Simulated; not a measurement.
Start of a relaxation of (AlN)4/(ZnO)4 wurtzite (10-10) superlattice on AlN +1.0%:

```yaml
crystal:
  lattice:
    - [3.16153, 0.00000, 0.00000]
    - [0.00000, 5.06833, 0.00000]
    - [0.00000, 0.00000, 22.50164]
  atoms:
    - { symbol: Al, position: [0.00000, 0.00000, 0.00000] }
    - { symbol: N, position: [0.00000, 0.37600, 0.00000] }
    - { symbol: Al, position: [0.50000, 0.50000, 0.03988] }
    - { symbol: N, position: [0.50000, 0.87600, 0.03988] }
    - { symbol: Al, position: [0.50000, 0.00000, 0.11963] }
    - { symbol: N, position: [0.50000, 0.37600, 0.11963] }
    - { symbol: Al, position: [0.00000, 0.50000, 0.15951] }
    - { symbol: N, position: [0.00000, 0.87600, 0.15951] }
    - { symbol: Al, position: [0.00000, 0.00000, 0.23926] }
    - { symbol: N, position: [0.00000, 0.37600, 0.23926] }
    - { symbol: Al, position: [0.50000, 0.50000, 0.27914] }
    - { symbol: N, position: [0.50000, 0.87600, 0.27914] }
    - { symbol: Al, position: [0.50000, 0.00000, 0.35889] }
    - { symbol: N, position: [0.50000, 0.37600, 0.35889] }
    - { symbol: Al, position: [0.00000, 0.50000, 0.39877] }
    - { symbol: N, position: [0.00000, 0.87600, 0.39877] }
    - { symbol: Zn, position: [0.00000, 0.00000, 0.48210] }
    - { symbol: O, position: [0.00000, 0.37600, 0.48210] }
    - { symbol: Zn, position: [0.50000, 0.50000, 0.52556] }
    - { symbol: O, position: [0.50000, 0.87600, 0.52556] }
    - { symbol: Zn, position: [0.50000, 0.00000, 0.61247] }
    - { symbol: O, position: [0.50000, 0.37600, 0.61247] }
    - { symbol: Zn, position: [0.00000, 0.50000, 0.65593] }
    - { symbol: O, position: [0.00000, 0.87600, 0.65593] }
    - { symbol: Zn, position: [0.00000, 0.00000, 0.74284] }
    - { symbol: O, position: [0.00000, 0.37600, 0.74284] }
    - { symbol: Zn, position: [0.50000, 0.50000, 0.78630] }
    - { symbol: O, position: [0.50000, 0.87600, 0.78630] }
    - { symbol: Zn, position: [0.50000, 0.00000, 0.87321] }
    - { symbol: O, position: [0.50000, 0.37600, 0.87321] }
    - { symbol: Zn, position: [0.00000, 0.50000, 0.91667] }
    - { symbol: O, position: [0.00000, 0.87600, 0.91667] }
```

The numbers are results of PBE (plane waves to 420 eV, PAW), not measurements. No spin–orbit coupling. Its k-point mesh 8×5×1, Fermi–Dirac width 0.01 eV.

Held fixed: cell quantities a, b, angles; free forces relaxed under 0.02 eV/Å.

Q: What does it relax into, and how much energy is released?

A: The energy falls by 0.862 eV, and the end has space group Pmc2_1, which the start had and the run cannot lower.

```yaml
crystal:
  lattice:
    - [3.16153, 0.00000, 0.00000]
    - [0.00000, 5.06833, 0.00000]
    - [0.00000, 0.00000, 22.56155]
  atoms:
    - { symbol: Al, position: [0.00000, 0.99319, 0.00135] }
    - { symbol: N, position: [0.00000, 0.36443, 0.00389] }
    - { symbol: Al, position: [0.50000, 0.48756, 0.04061] }
    - { symbol: N, position: [0.50000, 0.86682, 0.03883] }
    - { symbol: Al, position: [0.50000, 0.98810, 0.11958] }
    - { symbol: N, position: [0.50000, 0.36770, 0.12092] }
    - { symbol: Al, position: [0.00000, 0.48740, 0.15987] }
    - { symbol: N, position: [0.00000, 0.86764, 0.15866] }
    - { symbol: Al, position: [0.00000, 0.98740, 0.23890] }
    - { symbol: N, position: [0.00000, 0.36764, 0.24011] }
    - { symbol: Al, position: [0.50000, 0.48810, 0.27919] }
    - { symbol: N, position: [0.50000, 0.86770, 0.27785] }
    - { symbol: Al, position: [0.50000, 0.98756, 0.35816] }
    - { symbol: N, position: [0.50000, 0.36682, 0.35994] }
    - { symbol: Al, position: [0.00000, 0.49319, 0.39742] }
    - { symbol: N, position: [0.00000, 0.86443, 0.39488] }
    - { symbol: Zn, position: [0.00000, 0.98895, 0.47743] }
    - { symbol: O, position: [0.00000, 0.39481, 0.47582] }
    - { symbol: Zn, position: [0.50000, 0.50396, 0.52488] }
    - { symbol: O, position: [0.50000, 0.89658, 0.52766] }
    - { symbol: Zn, position: [0.50000, 0.00336, 0.61125] }
    - { symbol: O, position: [0.50000, 0.39650, 0.60868] }
    - { symbol: Zn, position: [0.00000, 0.50440, 0.65611] }
    - { symbol: O, position: [0.00000, 0.89662, 0.65857] }
    - { symbol: Zn, position: [0.00000, 0.00440, 0.74266] }
    - { symbol: O, position: [0.00000, 0.39662, 0.74021] }
    - { symbol: Zn, position: [0.50000, 0.50336, 0.78752] }
    - { symbol: O, position: [0.50000, 0.89650, 0.79009] }
    - { symbol: Zn, position: [0.50000, 0.00396, 0.87390] }
    - { symbol: O, position: [0.50000, 0.39658, 0.87111] }
    - { symbol: Zn, position: [0.00000, 0.48895, 0.92134] }
    - { symbol: O, position: [0.00000, 0.89481, 0.92296] }
```
